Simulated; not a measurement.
Given:

```yaml
crystal:
  lattice:
    - [0.00685, 2.11004, 2.09999]
    - [2.11004, 0.00685, 2.09999]
    - [2.11689, 2.11689, 0.00000]
  atoms:
    - { symbol: Mg, position: [0.00000, 0.00000, 0.00000] }
    - { symbol: O, position: [0.50000, 0.50000, 0.50000] }
```

The numbers are results of r2SCAN, rigid bands (plane waves, PAW, scalar-relativistic), not measurements. Condition of this run: uniaxial stress along [110] of -2 GPa (compression positive) (the target of the relaxation). How the cell was made: cell and atoms relaxed with r2SCAN, then loaded as said.

Question: Predict the electron conductivity mass (n e² τ/σ) at 300 K, by direction if it differs.

Answer: 0.37 mₑ.

Question: Predict the hole conductivity mass (n e² τ/σ) at 300 K, by direction if it differs.

Answer: 2.1 (x), 2.1 (y), 2.3 (z) mₑ, from the diagonal of the conductivity tensor along the Cartesian axes. The equal x and y values hide an anisotropy in the plane: the tensor also has a sizeable negative xy element, so holes are heavier along the stress axis [110] than along [1-10].

Question: And the band gap?

Answer: 5.61 eV at this level; semilocal functionals usually fall short of the measured gap.

Rigid bands, one relaxation time for all states, no polarons. Spin-orbit coupling is left out.
